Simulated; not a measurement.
Start from CsGeI$_{3}$ (space group R3m, No. 160; a = 8.515 Å, c = 10.966 Å (hexagonal axes)).

Level of theory: Kohn–Sham DFT with the PBE functional, run with PAW and 420 eV plane waves, no spin-orbit coupling, earlier PAW set.

Base values:

- c/a ratio: 1.288
- Volume per atom: 45.91 Å³

Now apply this change: full substitution Cs → Na, then cell and atoms are relaxed.

**Question.** What does the calculation give for the c/a ratio after the change?

**Answer.** The c/a ratio rises by 0.089 (1.288 → 1.377).

**Question.** Predict the new volume per atom.

**Answer.** The volume per atom goes up by 1.286 Å³ to 47.19 Å³.

No phonon test of stability was made. As relaxed here, NaGeI3 is a hypothetical phase, not in the database extracts checked. The base started in Cm and relaxed to R3m at this level.
